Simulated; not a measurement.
Reference: GaN (F-43m), PBE with spin-orbit coupling, rigid bands (plane waves, PAW); cells and atoms relaxed with PBEsol; directions and planes are those of the conventional cubic cell, whose axes lie along x, y and z.

```xyz
2
Lattice="0.0000 2.2491 2.2491 2.2491 0.0000 2.2491 2.2491 2.2491 0.0000" Properties=species:S:1:pos:R:3 pbc="T T T"
Ga     0.0000     0.0000     0.0000
N      1.1245     1.1245     1.1245
```

band gap: 1.75 eV
Seebeck coefficient, n-type 1e19 cm⁻³: -100 μV/K
hole conductivity mass: 0.98 mₑ

| Change | band gap | Seebeck coefficient, n-type 1e19 cm⁻³ | hole conductivity mass |
|---|---|---|---|
| biaxial stress in (001) of -8 GPa (compression positive) | 1.36 eV | -92 μV/K | 0.55 mₑ |
| biaxial stress in (111) of -4 GPa (compression positive) | 1.60 eV | [?] | 0.79 mₑ |
| biaxial stress in (111) of 8 GPa (compression positive) | 1.84 eV | [?] | 0.84 mₑ |
| hydrostatic pressure of 8 GPa (compression positive) | 2.00 eV | -109 μV/K | 0.96 mₑ |
| uniaxial stress along [110] of 4 GPa (compression positive) | [?] | -102 μV/K | 0.73 mₑ |
| uniaxial stress along [111] of -4 GPa (compression positive) | 1.67 eV | [?] | 0.91 mₑ |

**Question.** What belongs in the gaps?

**Answer.** 
- biaxial stress in (111) of -4 GPa (compression positive), Seebeck coefficient, n-type 1e19 cm⁻³: -97 μV/K
- biaxial stress in (111) of 8 GPa (compression positive), Seebeck coefficient, n-type 1e19 cm⁻³: -106 μV/K
- uniaxial stress along [110] of 4 GPa (compression positive), band gap: 1.73 eV
- uniaxial stress along [111] of -4 GPa (compression positive), Seebeck coefficient, n-type 1e19 cm⁻³: -98 μV/K

Masses are for dilute carriers at 300 K, harmonic means over directions unless an axis is named. Seebeck coefficients are for the stated density at 300 K, with one relaxation time for all states and whether or not that doping can be reached. Stresses and pressures are the targets of the PBEsol relaxation.  The structure type is held under load, also where the real crystal would transform.

GaN (F-43m) is not the form stable at room temperature and pressure; it is a metastable, high-pressure, high- or low-temperature or hypothetical form.
